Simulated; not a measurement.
For WCl6 (R-3, No. 148), PBEsol (PAW) gives:

| Item | Result |
|---|---|
| lattice parameter a | 6.246 Å |
| lattice parameter c | 16.861 Å |

What does r²SCAN+rVV10 (plane waves, PAW) give for the same quantities?


- lattice constant a: 6.056 Å (decreases by 3.0 %)
- lattice parameter c: 16.628 Å (decreases by 1.4 %)

Changes are worked out from the printed values.

Unless a cell is named, each level is at its own relaxed cell (PBEsol 27.13, r²SCAN+rVV10 25.15 Å³/atom).

Levels without +SOC leave out spin–orbit coupling, which shifts energies and cells of such heavy elements.

Caveats: the cell comes from a level without a dispersion term, which matters for the spacing of layers, chains or molecules (PBEsol). The program's density-functional and Hartree–Fock values are scalar-relativistic unless marked +SOC, with PAW data made under PBE.
